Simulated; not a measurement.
Consider the following.

```xyz
4
Lattice="2.6943 0.0000 0.0000 -1.3471 2.3333 0.0000 0.0000 0.0000 4.3760" Properties=species:S:1:pos:R:3 pbc="T T T"
Be     0.0000     1.5555     0.0007
Be     1.3471     0.7778     2.1887
O      0.0000     1.5555     1.6512
O      1.3471     0.7778     3.8393
```

Space group of this cell: P6_3mc, wurtzite. The cell is taken as given; by r2SCAN its mean pressure is -0.9 GPa.

Computed with r2SCAN (plane waves, PAW).

The current runs along the normal of the first two printed vectors; no spin-orbit coupling. Scaled by the factor s: the length along the current (ions clamped). Meshes 18×18×8 and 18×18 across the current in all rows.

```
s     mean pressure (GPa)  band gap (eV)
----  -------------------  -------------
0.97                  6.5              ?
1.00                 -0.9           8.51
1.03                 -6.9           8.12
```

**Question.** Take the slope of the band gap against ln s from the two given rows, extrapolate to s = 0.97, and say what the run there gives.

**Answer.** Slope = (8.12 − 8.51) / ln 1.03 = -13.2 eV. The line gives 8.51 + (-13.2) × ln 0.97 = 8.91 eV. The run gives 8.79 eV, 0.12 eV under the line, 30 % of the predicted step.
